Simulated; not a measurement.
**Short convergence ladders for the (100) slab of NbN (cut from a parent of space group no. 194; 12 atoms in the cell)**

```
CELL_PARAMETERS angstrom
      2.96054     0.00000     0.00000
      0.00000     5.91589     0.00000
      0.00000     0.00000    20.83711
ATOMIC_POSITIONS crystal
  Nb 0.25000 0.50000 0.37695
  Nb 0.25000 0.00000 0.37695
  N  0.75000 0.25000 0.33594
  N  0.75000 0.75000 0.41797
  Nb 0.75000 0.50000 0.50000
  Nb 0.75000 0.00000 0.50000
  N  0.25000 0.25000 0.45898
  N  0.25000 0.75000 0.54102
  Nb 0.25000 0.50000 0.62304
  Nb 0.25000 0.00000 0.62304
  N  0.75000 0.25000 0.58203
  N  0.75000 0.75000 0.66406
```

Base method: LDA (PW92), default PAW files made with PBE (plane waves).

Base settings: basis.ecutwfc = 420 eV; kpoints.mp_grid.grid = 7 3 1; hamiltonian.xc = lda; hamiltonian.pseudopotentials = {kind: paw} (the program's default PAW files); scf.occupations.method = fermi_dirac; scf.occupations.width = 0.1 eV.

The count of work is k-points × plane waves × bands × iterations; it is no time. 

**The vacuum**

The mesh stays at the base's, so the ladder's end is converged at best in this setting alone.

Only quantities that move along the ladder and can be compared are tabulated.

```csv
vacuum between outermost atoms (Å),free energy less the last step's (meV/atom),largest difference of a force vector from the last step's (eV/Å),count of work / last
3.0,-25.36,0.188,0.30
4.0,-8.05,0.041,0.29
5.0,-2.50,0.016,0.32
6.0,-0.74,0.005,0.35
7.0,-0.20,0.001,0.37
8.0,-0.06,0.000,0.40
10.0,0.00,0.000,0.46
12.0,-0.01,0.000,0.51
14.0,-0.01,0.000,0.57
17.0,-0.02,0.000,0.65
20.0,0.01,0.000,0.73
25.0,-0.01,0.000,0.86
30.0,0.00,0.000,1.0
```

Smallest vacuum between outermost atoms (Å) that holds the forces within 0.02 eV/Å of the last step, with all finer ones: 5.0, at 0.32 of the last step's count of work; the step before is off by 0.041 eV/Å.

Smallest vacuum between outermost atoms (Å) that holds the free energy within 1 meV/atom of the last step, with all finer ones: 6.0, at 0.35 of the last step's count of work; the step before is off by 2.5 meV/atom.

**The plane-wave cutoff**

The mesh stays at the base's, so the ladder's end is converged at best in this setting alone.

Only quantities that move along the ladder and can be compared are tabulated.

| basis.ecutwfc | free energy less the last step's (meV/atom) | largest difference of a force vector from the last step's (eV/Å) | count of work / last |
|---|---|---|---|
| 210 eV | 2217.21 | 0.438 | 0.14 |
| 250 eV | 779.78 | 0.095 | 0.18 |
| 295 eV | 211.95 | 0.105 | 0.21 |
| 355 eV | 31.19 | 0.004 | 0.28 |
| 420 eV | 3.40 | 0.002 | 0.35 |
| 505 eV | 0.16 | 0.000 | 0.47 |
| 630 eV | 0.07 | 0.000 | 0.65 |
| 840 eV | 0.00 | 0.000 | 1.0 |

Coarsest basis.ecutwfc that holds the forces within 0.02 eV/Å of the last step, with all finer ones: 355 eV, at 0.28 of the last step's count of work; the step before is off by 0.10 eV/Å.

Coarsest basis.ecutwfc that holds the free energy within 2 meV/atom of the last step, with all finer ones: 505 eV; the step before is off by 3.4 meV/atom.

On the base run: the starting cell comes from a database of computed structures (which also holds hypothetical and non-ambient phases and stackings), without a prior relaxation at this level. The slab is cut from that crystal, and its faces are unrelaxed. Its lattice was rescaled by up to half a per cent. Spin polarisation is off. In the base run, forces exceed 1 eV/Å. Without a gap this mesh is coarse (it stands for a supercell whose shortest in-plane vector is 18 Å).

Keys are those of the program.
